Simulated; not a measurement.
(CsPbCl3)4/(CsPbBr3)4 cubic perovskite (001) superlattice on CsPbBr3 +2.0% (CsPbCl3 and CsPbBr3 held in this type, which need not be the stable form; untilted, as the cell's symmetry holds it, where a distortion can lie lower), space group P4mm.

```xyz
40
Lattice="6.1200 0.0000 0.0000 0.0000 6.1200 0.0000 0.0000 0.0000 46.3393" Properties=species:S:1:pos:R:3 pbc="T T T"
Cs     0.0000     0.0000    -0.0533
Cl     3.0600     3.0600    -0.1416
Pb     3.0600     3.0600     2.6679
Cl     3.0600     0.0000     2.6910
Cl     0.0000     3.0600     2.6910
Cs     0.0000     0.0000     5.4967
Cl     3.0600     3.0600     5.4817
Pb     3.0600     3.0600     8.2945
Cl     3.0600     0.0000     8.3000
Cl     0.0000     3.0600     8.3000
Cs     0.0000     0.0000    11.1093
Cl     3.0600     3.0600    11.1075
Pb     3.0600     3.0600    13.9193
Cl     3.0600     0.0000    13.9171
Cl     0.0000     3.0600    13.9171
Cs     0.0000     0.0000    16.7291
Cl     3.0600     3.0600    16.7329
Pb     3.0600     3.0600    19.5352
Cl     3.0600     0.0000    19.5207
Cl     0.0000     3.0600    19.5207
Cs     0.0000     0.0000    22.4061
Br     3.0600     3.0600    22.4948
Pb     3.0600     3.0600    25.4750
Br     3.0600     0.0000    25.4424
Br     0.0000     3.0600    25.4424
Cs     0.0000     0.0000    28.4368
Br     3.0600     3.0600    28.4538
Pb     3.0600     3.0600    31.4328
Br     3.0600     0.0000    31.4264
Br     0.0000     3.0600    31.4264
Cs     0.0000     0.0000    34.4118
Br     3.0600     3.0600    34.4137
Pb     3.0600     3.0600    37.3949
Br     3.0600     0.0000    37.3986
Br     0.0000     3.0600    37.3986
Cs     0.0000     0.0000    40.3819
Br     3.0600     3.0600    40.3748
Pb     3.0600     3.0600    43.3642
Br     3.0600     0.0000    43.3852
Br     0.0000     3.0600    43.3852
```

Computed with PBE (plane waves to 420 eV, PAW). Spin–orbit coupling is left out; in lead halide perovskites it splits the Pb 6p conduction states and lowers the conduction edge strongly, so the conduction levels here are not those of a full treatment. Its k-point mesh 4×4×1, Fermi–Dirac width 0.01 eV.

Q: List the levels next to the gap at Γ of this cell's own (folded) zone, with energies measured from the top of the valence band, which lies at the zone corner M (the table ends after a fixed count of bands, which can cut a degenerate set).

A: 
```csv
band,E − E_v (eV)
v4,-1.374
v3,-1.355
v2,-1.294
v1,-1.050
c1,2.950
c2,3.458
c3,3.474
c4,3.548
```
